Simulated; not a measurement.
Surface: beta-cristobalite SiO2(100) with geminal silanols, 2x2 cell, lowest Si atoms H-capped and held; cell 10.3 x 10.3 Å; in-plane lattice constant set by hand; about 5 Å thick over the host's atoms, 20 atoms held. Computed with PBE-D3(BJ) (plane waves to 420 eV, PAW). Sampling: 1x1x1 k points. The slab states were run without spin polarisation. No spin-orbit coupling. Results hold for this slab, coverage and mesh. All energies are electronic energies at 0 K, without vibrations. Each state was relaxed from one prepared geometry.

End state of this step: TMI, bound to one O-H group, takes the H of a neighbouring group, which it binds too. Atoms near the product:

```csv
atom,x (Å),y (Å),z (Å)
Si(3),-5.068,5.545,5.722
O(19),-4.600,6.849,4.876
O(38),-1.033,11.005,6.831
H(39),-1.975,10.801,6.622
H(41),-3.032,7.443,9.777
O(42),-0.967,5.819,6.876
H(43),-1.905,5.658,6.653
O(46),-3.652,10.344,6.598
H(47),-3.723,9.641,7.263
O(48),-3.790,5.242,6.728
H(49),-3.805,4.375,7.161
O(50),-6.421,5.895,6.586
In(a0),2.341,5.561,8.457
C(a1),3.085,3.729,9.284
H(a2),3.974,3.913,9.898
H(a3),2.315,3.256,9.904
H(a4),3.335,3.063,8.450
C(a5),-3.035,8.036,8.856
H(a6),-4.017,7.915,8.380
H(a7),-2.849,9.086,9.116
H(a8),-2.251,7.669,8.184
C(a9),1.786,7.627,8.717
H(a10),2.570,8.212,8.218
H(a11),0.818,7.755,8.215
H(a12),1.705,7.936,9.763
```

Task: What energy does it take to move CH4 into the gas, one a cell, with the surface relaxed behind it, and what are its closest contacts before it leaves?

Result: 0.20 eV. Its closest contacts to the rest of the cell: H(a6)...H(47) 2.08 Å, H(a7)...H(47) 2.12 Å, C(a5)...H(47) 2.36 Å.

Here TMI is trimethylindium. The cristobalite slab is an idealised model of a hydroxylated silica surface, not a relaxed bulk phase.
